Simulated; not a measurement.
# InPd: response to strain

Consider InPd in the CsCl type structure (space group Pm-3m, No. 221; a = 3.306 Å; relaxed with 0.1 eV smearing). Axes: x, y, z lie along the cube axes.

Strains are applied to the cell and any free atomic positions relax; under biaxial strain the out-of-plane vector relaxes too.

Computed with Kohn–Sham DFT with the PBE functional, run with PAW and 420 eV plane waves, no spin-orbit coupling.

```tsv
biaxial strain, plane normal [001], relaxed out of plane (%)	out-of-plane strain (%)
0	0.00
0.5	-0.79
1	-1.55
1.5	?
2	-2.92
2.5	-3.57
3	-4.19
```

Q: Fit ε⊥ = −νε + γε² (strains in %) to the rows shown and predict the withheld row.

A: Least squares on the printed values gives ν = 1.61 (the biaxial Poisson response) and γ = 0.072 (largest residual 0.01 %); this predicts -2.25 %, and the run gives -2.25 %, in agreement.

Stability against distortions was not tested. The final runs are not spin-polarised.
